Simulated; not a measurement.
Starting geometry of a relaxation of a model of amorphous Si26O46, as a machine-learned potential (CHGNet) left it. It is a model cell: composition and starting density were chosen by hand, and all elements were melted together. Formal charges leave 12 electrons over.

```xyz
72
Lattice="10.1694 0.0000 0.0000 0.0000 10.1694 0.0000 0.0000 0.0000 10.1694" Properties=species:S:1:pos:R:3 pbc="T T T"
Si     8.4761     7.6205     1.7970
Si     5.9556     5.1657     5.3258
Si     7.8537     9.2238     6.7881
Si     3.4604     4.5184     3.6825
Si     1.7865     0.4437     9.9399
Si     2.6760     7.4759     7.4004
Si     7.9126     2.9356     1.7273
Si     6.6743     1.8172     7.1715
Si     9.5048     1.6989     8.1547
Si     6.0297     8.2332     0.2177
Si     9.5531     5.2326     0.2607
Si     6.7888     7.8934     4.2375
Si     3.4421     0.1340     8.3860
Si     9.6585     7.1258     7.8621
Si     2.6432     7.5100     4.2002
Si     8.7401     3.9810     4.4539
Si     4.8788     2.4383     1.8850
Si     4.5610     9.4382     2.6163
Si     2.2933     1.1769     5.9203
Si     1.4980     3.2801     9.6599
Si     8.2896     0.0703     0.3998
Si     4.5621     3.2513     9.1306
Si     0.1675     6.3012     5.1013
Si     1.2623     3.7569     5.4513
Si     5.0930     6.0213     8.2795
Si     0.2801     0.3119     6.5799
O      9.4089     5.4292     4.0912
O      9.4920     6.4109     1.3971
O      9.8646     3.2540     5.4112
O      5.3611     2.4242     7.9536
O      6.7974     0.1771     7.3624
O      2.1509     2.7814     6.3796
O      3.2308     6.1415     3.4897
O      5.2626     4.7282     9.2747
O      2.0133     3.8159     4.0002
O      1.2407     5.3273     5.9174
O      0.9044     4.5880     0.2937
O      9.0445     9.9192     5.8818
O      9.0488     9.0452     1.2201
O      9.2821     0.6312     9.4060
O      4.5694     0.9235     2.4959
O      8.7433     3.1109     3.1019
O      1.6714     1.9732     0.4812
O      5.6409     7.3571     9.0613
O      9.3408     6.7623     6.2965
O      3.4958     6.1653     7.9329
O      8.5769     8.3753     8.0346
O      5.8830     5.6933     6.8737
O      7.2722     4.1836     5.1503
O      0.3247     2.9351     8.5701
O      3.3850     8.6925     8.1907
O      8.1892     7.8237     3.3940
O      6.3522     3.0855     2.1652
O      7.0085     8.2729     5.7947
O      6.0886     6.4189     4.2779
O      1.1012     7.4584     7.8842
O      7.0263     7.2808     1.1002
O      4.7419     2.3110     0.2724
O      6.8563     9.6217    10.0566
O      9.3138     5.9488     8.9517
O      4.7422     8.7048     1.1415
O      3.5785     0.6570     6.7886
O      8.4484     4.0446     0.6220
O      5.8314     9.0160     3.5507
O      8.0410     2.4312     7.8695
O      3.0131     7.6490     5.7951
O      8.0578     1.3801     1.3122
O      3.9021     3.6538     2.3732
O      3.2154     8.7953     3.3424
O      4.5913     4.3646     4.8779
O      2.9521     3.5305     8.9514
O      0.9906     7.4080     4.2210
```

All values below come from PBE, scalar-relativistic without spin-orbit coupling (plane waves to 420 eV, PAW). Sampling: the zone centre alone; Fermi-Dirac width 0.02 eV; no spin polarisation. The cell is held.

Cut-offs for bonds: Si-Si 2.60 Å, Si-O 1.90 Å, O-O 1.58 Å. Two cations that share two anions don't count as bonded, nor two that share one unless they lie closer than Si-Si 2.38 Å.

Problem. What does the relaxation do?

Solution. The energy falls by 30 meV/atom in 18 steps, and the largest force component goes from 1.67 to 0.016 eV/Å. Self-consistency was reached. Stress components of up to 1.3 GPa stay. Mean coordination at one set of cut-offs (Si-Si bonds count too): Si 3.77 to 3.85, O 2.00 to 2.00. A later run seeded with moments kept them and lay lower, so this end isn't the lowest state found.

Problem. How do the atoms move (Å, apart from the cell's own change and a common shift)?

Solution. 
```json
[
 {"atom": "Si13", "dx": "-1.32", "dy": "-0.31", "dz": "0.06"},
 {"atom": "O62", "dx": "-0.43", "dy": "0.35", "dz": "1.09"},
 {"atom": "Si5", "dx": "-0.25", "dy": "-0.05", "dz": "0.87"},
 {"atom": "Si19", "dx": "0.55", "dy": "0.22", "dz": "0.35"},
 {"atom": "O38", "dx": "0.42", "dy": "-0.24", "dz": "0.12"},
 {"atom": "O51", "dx": "-0.36", "dy": "-0.07", "dz": "0.13"},
 {"atom": "O31", "dx": "0.30", "dy": "0.04", "dz": "-0.04"},
 {"atom": "Si26", "dx": "0.24", "dy": "0.07", "dz": "0.15"},
 {"atom": "O56", "dx": "-0.10", "dy": "-0.26", "dz": "-0.08"},
 {"atom": "O54", "dx": "0.16", "dy": "0.17", "dz": "-0.16"},
 {"atom": "Si14", "dx": "-0.10", "dy": "-0.21", "dz": "-0.10"},
 {"atom": "O32", "dx": "0.13", "dy": "0.19", "dz": "0.11"},
 {"atom": "O65", "dx": "0.01", "dy": "0.12", "dz": "-0.20"},
 {"atom": "O39", "dx": "-0.03", "dy": "-0.03", "dz": "-0.23"},
 {"atom": "O60", "dx": "-0.13", "dy": "-0.18", "dz": "-0.08"},
 {"atom": "O45", "dx": "-0.08", "dy": "-0.17", "dz": "-0.12"},
 {"atom": "O27", "dx": "0.12", "dy": "-0.07", "dz": "-0.16"},
 {"atom": "Si3", "dx": "0.20", "dy": "-0.02", "dz": "-0.05"},
 {"atom": "O43", "dx": "-0.12", "dy": "0.06", "dz": "0.13"},
 {"atom": "O35", "dx": "0.15", "dy": "-0.09", "dz": "0.02"},
 {"atom": "O36", "dx": "0.08", "dy": "0.06", "dz": "-0.14"},
 {"atom": "O71", "dx": "0.04", "dy": "0.01", "dz": "0.16"},
 {"atom": "O47", "dx": "-0.01", "dy": "-0.16", "dz": "-0.05"},
 {"atom": "Si9", "dx": "-0.03", "dy": "0.14", "dz": "-0.08"},
 {"atom": "Si1", "dx": "-0.06", "dy": "0.02", "dz": "-0.15"},
 {"atom": "O28", "dx": "-0.10", "dy": "-0.01", "dz": "-0.12"},
 {"atom": "Si21", "dx": "-0.06", "dy": "0.01", "dz": "-0.14"},
 {"atom": "O40", "dx": "-0.07", "dy": "0.08", "dz": "-0.11"},
 {"atom": "O52", "dx": "0.06", "dy": "0.02", "dz": "-0.13"},
 {"atom": "O61", "dx": "-0.09", "dy": "0.08", "dz": "-0.08"},
 {"atom": "Si6", "dx": "-0.09", "dy": "-0.11", "dz": "-0.02"},
 {"atom": "O49", "dx": "0.12", "dy": "0.06", "dz": "-0.03"},
 {"atom": "Si8", "dx": "-0.02", "dy": "0.01", "dz": "-0.14"},
 {"atom": "O42", "dx": "0.05", "dy": "-0.13", "dz": "0.03"},
 {"atom": "O70", "dx": "0.12", "dy": "0.03", "dz": "-0.05"},
 {"atom": "O59", "dx": "-0.08", "dy": "0.04", "dz": "-0.10"},
 {"atom": "Si12", "dx": "0.07", "dy": "0.06", "dz": "-0.10"},
 {"atom": "O57", "dx": "-0.11", "dy": "0.07", "dz": "-0.05"},
 {"atom": "Si10", "dx": "-0.09", "dy": "0.06", "dz": "-0.08"},
 {"atom": "O64", "dx": "0.04", "dy": "0.01", "dz": "-0.13"},
 {"atom": "Si2", "dx": "0.11", "dy": "0.04", "dz": "-0.03"},
 {"atom": "Si23", "dx": "0.01", "dy": "-0.01", "dz": "-0.12"},
 {"atom": "O29", "dx": "0.12", "dy": "0.00", "dz": "-0.01"},
 {"atom": "Si24", "dx": "0.11", "dy": "0.04", "dz": "-0.01"},
 {"atom": "O46", "dx": "0.03", "dy": "-0.05", "dz": "-0.10"},
 {"atom": "O53", "dx": "0.03", "dy": "-0.07", "dz": "0.08"},
 {"atom": "Si16", "dx": "0.10", "dy": "-0.03", "dz": "-0.03"},
 {"atom": "O44", "dx": "-0.08", "dy": "0.04", "dz": "-0.06"},
 {"atom": "O55", "dx": "0.09", "dy": "0.06", "dz": "-0.01"},
 {"atom": "O58", "dx": "0.10", "dy": "-0.03", "dz": "0.00"},
 {"atom": "O68", "dx": "0.07", "dy": "0.05", "dz": "-0.04"},
 {"atom": "O63", "dx": "0.01", "dy": "-0.09", "dz": "0.03"},
 {"atom": "Si7", "dx": "0.02", "dy": "-0.08", "dz": "0.04"},
 {"atom": "Si11", "dx": "-0.05", "dy": "-0.07", "dz": "-0.04"},
 {"atom": "Si4", "dx": "0.08", "dy": "0.01", "dz": "-0.01"},
 {"atom": "O66", "dx": "-0.05", "dy": "0.07", "dz": "0.01"},
 {"atom": "O48", "dx": "0.07", "dy": "0.03", "dz": "-0.02"},
 {"atom": "O50", "dx": "0.02", "dy": "0.05", "dz": "0.05"},
 {"atom": "O67", "dx": "-0.02", "dy": "-0.07", "dz": "-0.02"},
 {"atom": "O41", "dx": "-0.07", "dy": "0.02", "dz": "0.00"},
 {"atom": "Si20", "dx": "0.01", "dy": "0.03", "dz": "0.06"},
 {"atom": "O72", "dx": "-0.01", "dy": "0.06", "dz": "-0.04"},
 {"atom": "O30", "dx": "0.03", "dy": "0.04", "dz": "-0.02"},
 {"atom": "O37", "dx": "-0.01", "dy": "0.05", "dz": "0.01"},
 {"atom": "Si22", "dx": "0.05", "dy": "-0.02", "dz": "0.01"},
 {"atom": "Si25", "dx": "0.01", "dy": "-0.01", "dz": "-0.05"},
 {"atom": "Si18", "dx": "-0.02", "dy": "0.01", "dz": "-0.04"},
 {"atom": "O34", "dx": "0.02", "dy": "0.01", "dz": "-0.04"},
 {"atom": "Si17", "dx": "0.03", "dy": "0.00", "dz": "0.00"},
 {"atom": "O33", "dx": "0.00", "dy": "0.00", "dz": "0.03"},
 {"atom": "O69", "dx": "0.02", "dy": "0.01", "dz": "0.01"},
 {"atom": "Si15", "dx": "0.00", "dy": "0.01", "dz": "0.00"}
]
```
